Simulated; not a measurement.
Consider HgS in the zinc blende structure (space group F-43m, No. 216; a = 5.812 Å). Axes: x, y, z lie along the cube axes.

Level of theory: LDA, no spin-orbit coupling.

Before the change:

```
Quantity   Result
--------  -------
Pressure  0.0 GPa
```

The change: tensile biaxial strain of 0.42 % in the plane normal to [111], as in epitaxy on a mismatched substrate; the out-of-plane cell vector and the atoms relax.

Question: Predict the new valley order and pressure.

Answer: The valley order (the lowest conduction-band minima on the path, energy above the VBM, named in the base's zone) is Γ 0.01 eV; L along [111] 1.35 eV; the pressure (mean of the normal stresses, compression positive) goes from zero to -0.3 GPa.

With Hg present, leaving out spin-orbit coupling can change the band edges. Stability against distortions was not tested. The final runs are not spin-polarised. At this level the unstrained crystal has no gap: its filled and empty bands touch at Γ. The 0.01 eV at Γ under strain is below the smearing width of 0.05 eV, so the strained crystal is practically gapless too.
